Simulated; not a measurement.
Start from HgSe in the zinc blende structure (space group F-43m, No. 216; a = 6.063 Å).

Level of theory: LDA (plane waves to 420 eV, PAW, without spin-orbit coupling).

For the base:

The pressure is 0.0 GPa and the band gap is zero.

It is then changed as follows: the cell is scaled by 1.0100 in all directions; the atoms relax in the strained cell.

**Question.** Predict the new pressure, energy relative to the base and band gap.

**Answer.** The pressure goes from zero to -1.6 GPa; the energy rises by 4.3 meV/atom; the band gap is still zero.

A case with no gap was solved on a k-mesh chosen for an insulator, which is coarse for it. Spin-orbit coupling, missing from the scalar runs, can matter with Hg. No phonon test of stability was made. All final runs are without spin polarisation. The zero gap is a property of the material: zinc blende HgSe is a semimetal with inverted bands, whose filled and empty states touch at Γ by symmetry.

The program is an electronic-structure code.
